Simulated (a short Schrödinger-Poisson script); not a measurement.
Stack: gated Al0.25Ga0.75N/GaN polarisation-induced gas, at 300 K.

```
layer       material  thickness (nm)  Na (cm⁻³)
-----  -------------  --------------  ---------
1      Al0.25Ga0.75N              10          -
2                GaN            6000       6e14
```

The device is made up for the run: typed textbook-type constants, with dimensions and the other settings drawn at random. Al0.25Ga0.75N: permittivity 9.35, conduction-band edge (eV) 0.336, gap (eV) 3.91, electron mass (mₑ) 0.23, Nv at 300 K (cm⁻³) 4.6e19. GaN: permittivity 9.5, conduction-band edge (eV) 0, gap (eV) 3.43, Nv at 300 K (cm⁻³) 4.6e19.

Channel valleys (confinement mass, in-plane density-of-states mass, number): Γ 0.2, 0.2, 1. At the gate the conduction-band edge of layer 1 lies 1.17 eV − eVg above the Fermi level of the channel; the field vanishes at the back. Sheet of polarisation charge: +1.2e13 e/cm² at 10 nm from the gate. The barrier under the gate holds no holes. Gaps are held at their typed values at every temperature. Mesh 0.08 nm at interfaces.

Solved with a short Schrödinger-Poisson script written for these runs: 1D Poisson equation in equilibrium, electrons quantum, Hartree (BenDaniel-Duke, 40 states a valley, the channel's in-plane mass for all, wave functions free to enter the barrier), parabolic valleys, classical holes, full ionisation, no traps, pinning or gate leakage.

The same stack at other levels of the model or other numerical settings:

```tsv
run	sheet density of all electrons at Vg = 0.5 V (cm⁻²)	sheet density of all electrons at Vg = -1 V (cm⁻²)	capacitance at Vg = 0.5 V (μF/cm²)	centroid of the channel electrons at Vg = 0.5 V (nm)	rough cost against the base
base	8.61e12	1.85e12	0.760	2.35	about 1
electrons treated as classical, Boltzmann	9.43e12	2.10e12	0.802	1.07	0.02
electrons treated as classical, Fermi-Dirac	8.66e12	1.99e12	0.731	2.03	0.1
electrons treated as quantum, Hartree plus LDA exchange-correlation	8.81e12	1.95e12	0.766	2.11	2
mesh six times as coarse	8.61e12	1.85e12	0.760	2.28	0.3
one subband a valley	8.55e12	1.82e12	0.754	1.64	0.4
```

The classical rows ignore confinement, and Boltzmann statistics overrate the density once the band edge passes the Fermi level.
